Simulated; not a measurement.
# Point-defect migration in spinel MgAl2O4

Some mobile defects of spinel MgAl2O4. Method: PBE, PAW (plane waves to 420 eV).

Each figure is the lowest single hop between equivalent sites among the routes that converged and passed our checks, counted from the lowest site run. It need not be the barrier to long-range diffusion, and untried routes may lie lower. Climbing-image NEB, static nuclei, fixed cells, no finite-size correction; on the finer meshes named, energies are single points at the band's geometries. Saddle orders were checked for a part of the study's bands only and are not shown. Vacancies start on their lattice site; split forms were not set up. Charge states are imposed.

```json
[
 {"Defect": "interstitial Cu, charge +1", "Route": "Cu moves farthest", "Hop (Å)": "1.10", "Direction in the unit cell": "(0.00, -0.10, 0.10)", "Neighbours at the saddle": "2 Al at 2.33; Mg at 2.23; 2 O at 1.90, O at 1.92, O at 2.26 Å", "Cell": "56 sites, 2×2×2 shifted", "Barrier (eV)": "0.17"},
 {"Defect": "interstitial H, charge -1", "Route": "H moves farthest", "Hop (Å)": "2.88", "Direction in the unit cell": "(0.00, -0.25, -0.25)", "Neighbours at the saddle": "Al at 1.78; Mg at 1.85, Mg at 1.94; O at 1.99, O at 2.01 Å", "Cell": "56 sites, 2×2×2 shifted", "Barrier (eV)": "0.39"},
 {"Defect": "interstitial Li, charge +1", "Route": "Li moves farthest", "Hop (Å)": "2.86", "Direction in the unit cell": "(0.00, -0.25, -0.25)", "Neighbours at the saddle": "2 Al at 2.17; Mg at 2.12; 2 O at 1.74, O at 1.77, O at 1.99 Å", "Cell": "56 sites, 2×2×2 shifted", "Barrier (eV)": "0.53"},
 {"Defect": "O vacancy, charge +2", "Route": "a nearby O jumps into the vacancy", "Hop (Å)": "2.85", "Direction in the unit cell": "(0.25, 0.25, -0.03)", "Neighbours at the saddle": "Al at 1.77; 2 Mg at 2.03 Å", "Cell": "56 sites, 2×2×2 shifted", "Barrier (eV)": "0.98"},
 {"Defect": "interstitial Na, charge +1", "Route": "Na moves farthest", "Hop (Å)": "2.90", "Direction in the unit cell": "(0.00, -0.25, -0.25)", "Neighbours at the saddle": "Al at 2.38, Al at 2.40; Mg at 2.20; 2 O at 1.95, 2 O at 2.07 Å", "Cell": "56 sites, 2×2×2 shifted", "Barrier (eV)": "2.18"}
]
```
